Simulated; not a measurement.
Consider CsPbCl₃ in the cubic perovskite structure (space group Pm-3m, No. 221).

```yaml
crystal:
  lattice:
    - [5.61875, 0.00000, 0.00000]
    - [0.00000, 5.61875, 0.00000]
    - [0.00000, 0.00000, 5.61875]
  atoms:
    - { symbol: Cs, position: [0.00000, 0.00000, 0.00000] }
    - { symbol: Pb, position: [0.50000, 0.50000, 0.50000] }
    - { symbol: Cl, position: [0.50000, 0.00000, 0.50000] }
    - { symbol: Cl, position: [0.00000, 0.50000, 0.50000] }
    - { symbol: Cl, position: [0.50000, 0.50000, 0.00000] }
```

Cartesian axes are those of the cell as printed.

Method: PBEsol (PAW; 420 eV plane waves; no spin-orbit coupling).

Now apply this change: uniaxial strain ε_zz = +3.00 %, all other strain components held at zero; the atoms relax in the strained cell.

Problem. Predict the stress tensor and what it implies for the stiffness.

Solution. Stress of the strained cell less that of the base (GPa, compression positive):
```
  -0.23    0.00    0.00
   0.00   -0.23    0.00
   0.00    0.00   -1.48
```

Then −Δσ_ii/ε with ε = 0.0300 gives secant stiffness values (nonlinear terms included at this strain): C33 ≈ 49 GPa.

As a check, the harmonic strain energy −½ V₀ Δσ:ε is 4.9 meV/atom; the computed energy rise is 5.2 meV/atom.

No phonon test of stability was made. Many cubic perovskites are stable only at high temperature; tilts and polar distortions were not tested. This is not the structure that CsPbCl3 has at room temperature and ambient pressure.
